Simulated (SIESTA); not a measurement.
Several settings converged on a (110) slab of NaI (cut from a parent of space group no. 225; 8 atoms in the cell)

```xyz
8
Lattice="6.4894 0.0000 0.0000 0.0000 4.5887 0.0000 0.0000 0.0000 20.8830" Properties=species:S:1:pos:R:3 pbc="T T T"
I      0.0000     3.4415     7.0000
I      3.2447     1.1472     9.2943
I      0.0000     3.4415    11.5887
I      3.2447     1.1472    13.8830
Na     0.0000     1.1472     9.2943
Na     3.2447     3.4415     7.0000
Na     0.0000     1.1472    13.8830
Na     3.2447     3.4415    11.5887
```

Base method: LDA PW92, numerical atomic orbitals DZP, PseudoDojo LDA standard norm-conserving potentials (rewritten from UPF to PSML) in SIESTA.

Base settings: XC.functional = LDA; XC.authors = PW92; potentials = PseudoDojo LDA standard; PAO.BasisSize = DZP; PAO.EnergyShift = 0.01 Ry; MeshCutoff = 300 Ry; kgrid.MonkhorstPack = 4 5 1; OccupationFunction = FD; ElectronicTemperature = 0.01 eV; MaxSCFIterations = 150.

Core times come from one kind of shared machine, to one figure; runs under 30 s give none.

**The vacuum**

The mesh stays at the base's, so the ladder's end is converged at best in this setting alone.

Only quantities that move along the ladder and can be compared are tabulated; forces are left out, as grid noise moves with the cell.

| vacuum between outermost atoms (Å) | free energy less the last step's (meV/atom) | gap on the mesh (eV) |
|---|---|---|
| 3.0 | -157.55 | 3.055 |
| 4.0 | -77.10 | 2.680 |
| 5.0 | -24.05 | 2.559 |
| 6.0 | -4.29 | 2.617 |
| 7.0 | -0.89 | 2.741 |
| 8.0 | -0.36 | 2.781 |
| 10.0 | -0.07 | 2.777 |
| 12.0 | -0.01 | 2.777 |
| 14.0 | -0.01 | 2.776 |
| 17.0 | -0.02 | 2.776 |
| 20.0 | -0.02 | 2.776 |
| 25.0 | -0.02 | 2.776 |
| 30.0 | 0.00 | 2.776 |

Smallest vacuum between outermost atoms (Å) that holds the gap on the mesh within 0.05 eV of the last step, with all finer ones: 7.0; the step before is off by 0.16 eV.

Smallest vacuum between outermost atoms (Å) that holds the free energy within 2 meV/atom of the last step, with all finer ones: 7.0; the step before is off by 4.3 meV/atom.

**The cutoff of the real-space grid**

The mesh stays at the base's, so the ladder's end is converged at best in this setting alone.

Only quantities that move along the ladder and can be compared are tabulated.

```csv
MeshCutoff,free energy less the last step's (meV/atom),largest difference of a force vector from the last step's (eV/Å),core time / last (rough)
150 Ry (151 Ry used),-0.95,0.042,–
180 Ry (191 Ry used),-0.34,0.011,–
210 Ry (210 Ry used),-0.18,0.006,–
255 Ry (269 Ry used),-0.05,0.003,0.4
300 Ry (302 Ry used),0.00,0.003,0.5
360 Ry (365 Ry used),0.03,0.005,0.6
450 Ry (462 Ry used),0.01,0.003,0.9
600 Ry (605 Ry used),0.00,0.000,1
```

Coarsest MeshCutoff that holds the forces within 0.01 eV/Å of the last step, with all finer ones: 210 Ry (210 Ry used); the step before is off by 0.011 eV/Å.

Coarsest MeshCutoff that holds the free energy within 0.5 meV/atom of the last step, with all finer ones: 180 Ry (191 Ry used); the step before is off by 0.95 meV/atom.

**The depth of the relaxed slab**

On a (110) slab of NaI (cut from a parent of space group no. 225; 4 atoms in the cell), and deeper slabs.

In this ladder: MD.TypeOfRun = CG; MD.Steps = 40; MD.MaxForceTol = 0.02 eV/Ang.

The mesh stays at the base's, so the ladder's end is converged at best in this setting alone.

Only quantities that move along the ladder and can be compared are tabulated; forces are left out, as grid noise moves with the cell.

```tsv
atoms	gap on the mesh (eV)	relaxation steps	core time / last (rough)
4	3.715	11	0.1
12	3.274	21	0.7
16	3.281	23	1
```

Smallest size that holds the gap on the mesh within 0.1 eV of the last step, with all finer ones: 12; the step before is off by 0.43 eV.

On the base run: the starting cell has typed, rounded lattice constants, without a prior relaxation at this level. The slab is cut from that crystal, and its faces are unrelaxed. Its lattice was rescaled by up to half a per cent. Spin-orbit coupling is off. Spin polarisation is off, though cut faces can carry moments; a gap of a slab can lie between surface states. Values carry the incompleteness of an atom-centred basis.

Left out of this page: 1 run of the series outside the window shown, repeating another row's setting, or not comparable.
